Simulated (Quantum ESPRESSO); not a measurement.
Output of a Quantum ESPRESSO run (abridged):

```
     G-vector sticks info
     --------------------
     sticks:   dense  smooth     PW     G-vecs:    dense   smooth      PW
     Sum        1813    1459    421                51127    36403    5625

     bravais-lattice index     =            4
     lattice parameter (alat)  =      11.4902  a.u.
     unit-cell volume          =    1067.6951 (a.u.)^3
     number of atoms/cell      =            6
     number of atomic types    =            2
     number of electrons       =        60.00
     number of Kohn-Sham states=           36
     kinetic-energy cutoff     =      40.0000  Ry
     charge density cutoff     =     200.0000  Ry
     scf convergence threshold =      1.0E-10
     mixing beta               =       0.7000
     number of iterations used =            8  plain     mixing
     Exchange-correlation=  SLA  PZ   NOGX NOGC
                           (   1   1   0   0   0   0   0)

     crystal axes: (cart. coord. in units of alat)
               a(1) = (   1.000000   0.000000   0.000000 )
               a(2) = (  -0.500000   0.866025   0.000000 )
               a(3) = (   0.000000   0.000000   0.812712 )

     reciprocal axes: (cart. coord. in units 2 pi/alat)
               b(1) = (  1.000000  0.577350 -0.000000 )
               b(2) = (  0.000000  1.154701  0.000000 )
               b(3) = (  0.000000 -0.000000  1.230448 )

     ./sr_lda_v1.uspp.F.UPF
     Pseudo is Ultrasoft + core correction, Zval = 10.0
     Using radial grid of  883 points,  6 beta functions with:
     Q(r) pseudized with  6 coefficients,  rinner =    1.400   1.400   1.400
                                                       1.400   1.400

     ./mg_lda_v1.4.uspp.F.UPF
     Pseudo is Ultrasoft, Zval = 10.0
     Using radial grid of  821 points,  7 beta functions with:
     Q(r) pseudized with  8 coefficients,  rinner =    1.200   1.200   1.200
                                                       1.200   1.200

     atomic species   valence    mass     pseudopotential
     Sr               10.00    87.62000     Sr( 1.00)
     Mg               10.00    24.30500     Mg( 1.00)

     12 Sym. Ops. (no inversion) found

   Cartesian axes

     site n.     atom                  positions (alat units)
         1        Sr     tau(   1) = (   0.0000000   0.0000000   0.4063560  )
         2        Mg     tau(   2) = (   0.5031500   0.0000000   0.0000000  )
         3        Mg     tau(   3) = (   0.2484250   0.4302847   0.0000000  )
         4        Mg     tau(   4) = (  -0.2515750   0.4357407   0.0000000  )
         5        Mg     tau(   5) = (   0.5000000   0.2886751   0.4063560  )
         6        Mg     tau(   6) = (  -0.0000000   0.5773503   0.4063560  )

     number of k points=    28  Methfessel-Paxton smearing, width (Ry)=  0.0200
                       cart. coord. in units 2pi/alat
        k(    1) = (   0.0000000   0.0000000   0.0000000), wk =   0.0079365
        k(    2) = (   0.0000000   0.0000000   0.1757783), wk =   0.0158730
        k(    3) = (   0.0000000   0.0000000   0.3515567), wk =   0.0158730
   [... 25 lines left out ...]

     Dense  grid:    51127 G-vectors     FFT dimensions: (  54,  54,  45)

     Smooth grid:    36403 G-vectors     FFT dimensions: (  48,  48,  40)

     Initial potential from superposition of free atoms

     starting charge      58.4720, renormalised to      60.0000

     negative rho (up, down):  6.660E-02 0.000E+00

     Self-consistent Calculation

     iteration #  1     ecut=    40.00 Ry     beta= 0.70
     Davidson diagonalization with overlap
     ethr =  1.00E-02,  avg # of iterations =  5.7

     negative rho (up, down):  6.507E-02 0.000E+00

     total energy              =    -695.38833855 Ry
     estimated scf accuracy    <       0.60632313 Ry

     iteration #  2     ecut=    40.00 Ry     beta= 0.70
     Davidson diagonalization with overlap
     ethr =  1.01E-03,  avg # of iterations =  2.2

     negative rho (up, down):  6.642E-02 0.000E+00

     total energy              =    -695.53953147 Ry
     estimated scf accuracy    <       0.02383255 Ry

     iteration #  3     ecut=    40.00 Ry     beta= 0.70
     Davidson diagonalization with overlap
     ethr =  3.97E-05,  avg # of iterations =  4.7

     negative rho (up, down):  6.706E-02 0.000E+00

     total energy              =    -695.54108911 Ry
     estimated scf accuracy    <       0.00132586 Ry

   [... 5 blocks of this kind left out ...]

     iteration #  9     ecut=    40.00 Ry     beta= 0.70
     Davidson diagonalization with overlap
     ethr =  1.94E-12,  avg # of iterations =  4.2

     negative rho (up, down):  6.690E-02 0.000E+00

     total energy              =    -695.54124295 Ry
     estimated scf accuracy    <          2.7E-10 Ry

     iteration # 10     ecut=    40.00 Ry     beta= 0.70
     Davidson diagonalization with overlap
     ethr =  4.56E-13,  avg # of iterations =  2.4

     negative rho (up, down):  6.690E-02 0.000E+00

     End of self-consistent calculation

          k = 0.0000 0.0000 0.0000 (  4525 PWs)   bands (ev):

   -69.6763 -69.6756 -69.6550 -69.6522 -69.6522 -37.1232 -37.1176 -37.1176
   -37.1166 -37.1166 -37.1155 -37.1071 -37.1016 -37.1016 -37.0853 -37.0827
   -37.0827 -37.0756 -37.0756 -37.0715 -30.3367 -12.3993 -12.3993 -12.3516
    -0.8795   3.3573   3.8015   3.8015   4.8383   5.0229   5.4142   5.4142
     6.6469   8.0929   8.0929   8.5066

          k = 0.0000 0.0000 0.1758 (  4555 PWs)   bands (ev):

   -69.6762 -69.6756 -69.6550 -69.6522 -69.6522 -37.1211 -37.1207 -37.1186
   -37.1186 -37.1161 -37.1161 -37.1019 -37.1019 -37.1018 -37.0853 -37.0817
   -37.0817 -37.0757 -37.0757 -37.0736 -30.3366 -12.3989 -12.3989 -12.3563
    -0.7490   3.4658   3.5272   3.9140   3.9140   5.4230   5.4230   6.1368
     7.1841   7.6864   7.9419   7.9419

   [... 26 blocks of this kind left out ...]

     the Fermi energy is     5.3731 ev

!    total energy              =    -695.54124295 Ry
     estimated scf accuracy    <          1.7E-11 Ry
     smearing contrib. (-TS)   =       0.00016473 Ry
     internal energy E=F+TS    =    -695.54140768 Ry

     The total energy is F=E-TS. E is the sum of the following terms:
     one-electron contribution =    -572.85178637 Ry
     hartree contribution      =     276.30866110 Ry
     xc contribution           =    -100.18750892 Ry
     ewald contribution        =    -298.81077350 Ry

     convergence has been achieved in  10 iterations

     negative rho (up, down):  6.690E-02 0.000E+00

     Forces acting on atoms (cartesian axes, Ry/au):

     atom    1 type  1   force =     0.00000000    0.00000000    0.00000000
     atom    2 type  2   force =    -0.00021037   -0.00000000    0.00000000
     atom    3 type  2   force =     0.00010519    0.00018219    0.00000000
     atom    4 type  2   force =     0.00010519   -0.00018219    0.00000000
     atom    5 type  2   force =     0.00000000   -0.00000000    0.00000000
     atom    6 type  2   force =     0.00000000    0.00000000    0.00000000

     Total force =     0.000364     Total SCF correction =     0.000000

     negative rho (up, down):  6.690E-02 0.000E+00
          total   stress  (Ry/bohr**3)                   (kbar)     P=       -2.60
  -0.00001295   0.00000000   0.00000000           -1.91        0.00        0.00
   0.00000000  -0.00001295   0.00000000            0.00       -1.91        0.00
   0.00000000   0.00000000  -0.00002706            0.00        0.00       -3.98

   JOB DONE.
```

Task: Reconstruct the input of this run.

Result: Other spellings and defaults could give the same log, and not every line can be read from it. The input that was run (DFT, LDA (PZ), plane waves, GBRV 1.5 ultrasoft (LDA) pseudopotentials):

```fortran
&CONTROL
 calculation = 'scf',
 outdir = './tmp/',
 pseudo_dir = './',
 tprnfor = .true.,
 tstress = .true.,
/
&SYSTEM
 ibrav = 4,
 A = 6.0803389783,
 C = 4.9415640000,
 nat = 6,
 ntyp = 2,
 ecutwfc = 40,
 ecutrho = 200,
 occupations = 'smearing',
 smearing = 'methfessel-paxton',
 degauss = 0.019992,
/
&ELECTRONS
 conv_thr = 1.0d-10,
/
ATOMIC_SPECIES
Sr    87.6200  sr_lda_v1.uspp.F.UPF
Mg    24.3050  mg_lda_v1.4.uspp.F.UPF
ATOMIC_POSITIONS {crystal}
Sr    0.0000000000    0.0000000000    0.5000000000
Mg    0.5031500000    0.0000000000    0.0000000000
Mg    0.4968500000    0.4968500000    0.0000000000
Mg    0.0000000000    0.5031500000    0.0000000000
Mg    0.6666666667    0.3333333333    0.5000000000
Mg    0.3333333333    0.6666666667    0.5000000000
K_POINTS {automatic}
6 6 7  0 0 0
```

The starting cell comes from a database of computed structures (which also holds hypothetical and non-ambient phases and stackings), without a prior relaxation at this level. Its lattice was rescaled by a random factor within 2.5 % of one.
